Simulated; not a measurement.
System: L1₂ (Cu3Au-type) Pt3Co. Method: Hartree–Fock (PAW).

Input:

Input:
```yaml
crystal:
  lattice:
    - [3.9858365277, 0.0, 0.0]
    - [0.0, 3.9858365277, 0.0]
    - [0.0, 0.0, 3.9858365277]
  atoms:
    - { symbol: Co, position: [0.0, 0.0, 0.0], spin: 2.0 }
    - { symbol: Pt, position: [0.0, 0.5, 0.5], spin: 0.0 }
    - { symbol: Pt, position: [0.5, 0.0, 0.5], spin: 0.0 }
    - { symbol: Pt, position: [0.5, 0.5, 0.0], spin: 0.0 }
basis:
  ecutwfc: 460
  ecutrho_ratio: 4
  xc_grid: 2
kpoints:
  mp_grid: { grid: [8, 8, 8] }
hamiltonian:
  xc: hf
  dispersion: none
  pseudopotentials: { kind: paw }
scf:
  occupations: { method: fermi_dirac, width: 0.05 }
  convergence: { dr2_threshold: 0.0000000004 }
output:
  forces: true
  stress: true
  eigenvalues: true
magnetization:
  spin_polarized: true
```

Task: How many irreducible k-points, plane waves at Γ does the program set up, and what pressure does the run end with?

Result: 35 irreducible k-points, 1365 plane waves at Γ; P = 4.81 GPa, so the cell is compressed on average and its volume would grow at this level.

The run printed, among other lines:

```
WARN output.stress: scf.exx.energy_threshold = 1e-6 eV is looser than the 4e-8 eV advised for a stress under a hybrid functional (1e-8 eV for each atom of the …
Crystal: 4 atoms, lattice volume = 63.323 Å³
Basis set: ecut = 460 eV, 1365 PW (Γ), exchange–correlation on 60×60×60 points (8 copies of the dense FFT grid, shifted against one another)
Bands: 44, of which v1, the nominal top of the filled ones, is band 36 counted from 1 (35 counted from 0)
Symmetry: 48 space group operations
Space group: Pm-3m (ITA 221), of the structure as read, at distance tolerance 4.0e-5 Å
k-points: 35 of 512
Initial density: superposition of atomic densities (chi_scale 0.1, normalization cell)
Functional: x = pbe(κ = 0.804, μ = 0.2195149727645171), c = none, warm-up for x = 0 pbe(κ = 0.804, μ = 0.2195149727645171) + 1 exact, c = none
spin=Collinear: Kerker preconditioning applied to the charge; magnetization (m = ρ↑ − ρ↓) channel mixes plain (no charge-response kernel on spin).
SCF 1 converged in 26 iterations: F = -42269.048062 eV  dr2 = 2.69e-10
Crystal: 4 atoms, lattice volume = 63.323 Å³
Initial density: handed on by an earlier stage of this run
Functional: x = 0 pbe(κ = 0.804, μ = 0.2195149727645171) + 1 exact, c = none
spin=Collinear: Kerker preconditioning applied to the charge; magnetization (m = ρ↑ − ρ↓) channel mixes plain (no charge-response kernel on spin).
  ...
SCF 10 converged in 7 iterations: F = -42264.707789 eV  dr2 = 2.84e-11
Crystal: 4 atoms, lattice volume = 63.323 Å³
SCF 11 converged in 7 iterations: F = -42264.769977 eV  dr2 = 2.80e-11
Crystal: 4 atoms, lattice volume = 63.323 Å³
SCF 12 converged in 8 iterations: F = -42264.797283 eV  dr2 = 7.29e-12
Crystal: 4 atoms, lattice volume = 63.323 Å³
SCF 13 converged in 7 iterations: F = -42264.805078 eV  dr2 = 4.12e-12
Crystal: 4 atoms, lattice volume = 63.323 Å³
SCF 14 converged in 6 iterations: F = -42264.807271 eV  dr2 = 2.36e-10
Crystal: 4 atoms, lattice volume = 63.323 Å³
SCF 15 converged in 6 iterations: F = -42264.808357 eV  dr2 = 1.01e-10
Crystal: 4 atoms, lattice volume = 63.323 Å³
Crystal: 4 atoms, lattice volume = 63.323 Å³
Crystal: 4 atoms, lattice volume = 63.323 Å³
SCF 18 converged in 3 iterations: F = -42264.809491 eV  dr2 = 2.51e-10
Magnetization: 3.4766 μB (37.2383 up, 33.7617 down)
Free energy (F): -42264.809491 eV
Internal energy: -42264.808409 eV  (E = F + TS)
E sigma→0 (E₀):  -42264.808950 eV
Fermi energy:    19.368725 eV
--- Forces (eV/Å), atoms counted from 1 ---
  atom   1  Co    -0.00000000     0.00000000     0.00000000
  atom   2  Pt     0.00000000    -0.00000000     0.00000000
  atom   3  Pt     0.00000000    -0.00000000     0.00000000
  atom   4  Pt     0.00000000     0.00000000     0.00000000
--- Stress (GPa, compression-positive) ---
        4.808630      -0.000000      -0.000000
       -0.000000       4.808630       0.000000
        0.000000       0.000000       4.808630
  P = ⅓ Tr σ = 4.8086 GPa (48.086 kbar)
```

The cell is one volume of an energy–volume scan, off the minimum.

The PAW data were made under PBE.

Note: the cell is over a tenth larger than the published one: the level's own overestimate first of all, though another phase or state, or a fault of the published cell, is possible.
